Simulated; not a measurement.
Run on VH2 (Fm-3m, 3 atoms in the cell): relaxation of cell and atoms.

Level of theory: PBEsol, default PAW files made with PBE (plane waves).

The change in words: atoms on their sites; basis.ecutwfc: 420 eV → 210 eV; relax: default → cell and atoms. Reference geometry:
```yaml
crystal:
  lattice:
    - [0.00000, 2.10387, 2.10387]
    - [2.10387, 0.00000, 2.10387]
    - [2.10387, 2.10387, 0.00000]
  atoms:
    - { symbol: V, position: [0.01188, 0.01188, 0.98812] }
    - { symbol: H, position: [0.75000, 0.75000, 0.75000] }
    - { symbol: H, position: [0.25000, 0.25000, 0.25000] }
```

Reference input (self-consistent single point, DFT, PBEsol, plane waves, default PAW files made with PBE): basis.ecutwfc = 420 eV; kpoints.mp_grid.grid = 13 13 13; hamiltonian.xc = pbesol; hamiltonian.pseudopotentials = {kind: paw} (the program's default PAW files); scf.occupations.method = gaussian; scf.occupations.width = 0.1 eV. This run's input differs from it in these lines:

Input:
```diff
@@ -6,3 +6,3 @@
   atoms:
-    - { symbol: V, position: [0.011883, 0.011883, -0.011883] }
+    - { symbol: V, position: [0.000000, 0.000000, 0.000000] }
     - { symbol: H, position: [0.750000, 0.750000, 0.750000] }
@@ -10,3 +10,3 @@
 basis:
-  ecutwfc: 420.0
+  ecutwfc: 210.0
 kpoints:
@@ -18,2 +18,4 @@
   occupations: { method: gaussian, width: 0.1 }
+relax:
+  cell: {}
 output:
```

The program printed (abridged):

```
   [... SCF lines of the steps left out ...]
relax step   1: F+E_penalty+E_count = -2912.51770568 eV  Δ(F+E_penalty+E_count) = +0.000e0 eV  max|allowed force component| = 7.710e-19 eV/Å  Δτ_max = 0.0000 Å  P = +0.078 GPa  Ω = 18.625 Å³  (6 SCF iters, dr2 threshold 1.00e-7 eV, accepted)
relax step   2: F+E_penalty+E_count = -2912.50746843 eV  Δ(F+E_penalty+E_count) = +1.024e-2 eV  max|allowed force component| = 1.638e-18 eV/Å  Δτ_max = 0.0000 Å  P = -0.299 GPa  Ω = 18.633 Å³  energy of the carried Pulay correction = -1.023e-2 eV  [...]
   [... lines left out ...]
relax step   5: F+E_penalty+E_count = -2912.51391884 eV  Δ(F+E_penalty+E_count) = +1.674e-3 eV  max|allowed force component| = 1.578e-18 eV/Å  Δτ_max = 0.0000 Å  P = +0.025 GPa  Ω = 18.628 Å³  energy of the carried Pulay correction = -1.675e-3 eV  [...]
relax step   6: F+E_penalty+E_count = -2912.51391884 eV  Δ(F+E_penalty+E_count) = -4.547e-13 eV  max|allowed force component| = 1.349e-18 eV/Å  Δτ_max = 0.0000 Å  P = +0.050 GPa  Ω = 18.628 Å³  stress off target by 4.98e-2 GPa  SCF on the basis [...]
basis re-selected at this cell: Δ(F+E_penalty+E_count) = -4.547e-13 eV, ΔP = +0.025 GPa vs the last step
the relaxation is at rest under the 48 symmetry operations that the run kept from its start: a minimum is not shown …
Free energy (F): -2912.513919 eV
Internal energy: -2912.506113 eV  (E = F + TS)
E sigma→0 (E₀):  -2912.510016 eV
Entropy (-TS):   -0.007806 eV (-2.602 meV/atom)
Fermi energy:    13.435907 eV
--- Forces (eV/Å), atoms counted from 1 ---
  atom   1  V     -0.00000000     0.00000000    -0.00000000
   [... zero for the other atoms too ...]
   [... lines left out ...]
  cell:  # Å, volume = 18.6278 Å³
   [... lines left out ...]
    - [2.1039908824081643, 1.2728478183737227e-34, 2.1039908824081643]
    - [2.1039908824081643, 2.1039908824081643, -1.5286116098686772e-34]
  atoms:
    - { symbol: V, position: [-1.0043459851639211e-35, -1.4526947739421152e-37, -1.1298737130661134e-37] }
    - { symbol: H, position: [0.75, 0.75, 0.75] }
    - { symbol: H, position: [0.24999999999999997, 0.24999999999999997, 0.24999999999999997] }
```

The run converged.  The full log also holds: “iter 3 did not close the SCF: its close was put off for the readings that it lacked (scf_convergence_deferred on its scf_iter line)”. The full log also holds: “iter 4 did not close the SCF: its close was put off for the readings that it lacked (scf_convergence_deferred on its scf_iter line)”.

Summary of the result:
| Item | Value |
|---|---|
| Free energy E − TS (on the zero of these files) | -2912.5139 eV |
| Fermi level (on the code's own zero) | 13.44 eV |
| Pressure | 0.05 GPa |
| Final cell | a = b = c = 2.9755 Å, α = β = γ = 60.00° |
| Final volume per atom | 6.21 Å³ |
| Relaxation steps | 6 |

The starting cell comes from a database of computed structures (which also holds hypothetical and non-ambient phases and stackings), without a prior relaxation at this level. Its lattice was rescaled by up to half a per cent. Spin polarisation is off. The relaxation keeps the symmetry of its start, so its end need not be a minimum. The program's pressure includes its estimate of the finite-basis (Pulay) stress. Without the estimate this run gives -193.84 GPa. The cutoff lies below the one recommended for these files, and the final cell is not converged with it: at 420 eV the reference geometry, with nearly the same cell, has a pressure of -5.33 GPa (compression is positive), so it would still shrink. The small pressure at 210 eV doesn't show that the cell is right.
